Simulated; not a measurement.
Substrate model: C(111) 1x1 surface, 12 top atoms, 3 bilayers, bottom bilayer H-capped and fixed, every top atom capped by H; cell 7.5 x 8.7 Å; about 5 Å thick over the host's atoms, 36 atoms held. Level of theory: PBE-D3(BJ) (plane waves to 420 eV, PAW). k mesh 2 x 1 x 1. Some slab states were started with spin and the others were run without it. A thicker slab, a larger cell or a denser mesh can move such energies by a tenth of an eV or more. Energies are static: no zero-point or thermal part. Each state was relaxed from one prepared geometry.

One SiF3 a cell is brought to C(111):H. Relaxed result near the molecule:

| atom | x (Å) | y (Å) | z (Å) |
|---|---|---|---|
| H(14) | -0.001 | 8.707 | 7.820 |
| H(30) | 0.010 | 4.359 | 7.818 |
| H(31) | 1.256 | 6.511 | 7.811 |
| H(62) | 2.506 | 4.356 | 7.818 |
| H(63) | 3.774 | 6.532 | 7.819 |
| H(95) | -1.259 | 6.532 | 7.819 |
| Si(d0) | 1.181 | 5.769 | 10.100 |
| F(d1) | 2.650 | 6.392 | 10.299 |
| F(d2) | 0.970 | 4.698 | 11.274 |
| F(d3) | 0.140 | 6.967 | 10.356 |

### Question
What is the adsorption energy against the free SiF3 and the slab before, and how much of it is dispersion?

### Answer
-0.34 eV (negative: bound); the D3 term gives -0.29 eV of it, the free SiF3 being spin-polarised. Its closest contacts to the rest of the cell: Si(d0)...H(31) 2.41 Å, F(d1)...H(63) 2.73 Å, F(d3)...H(31) 2.82 Å.
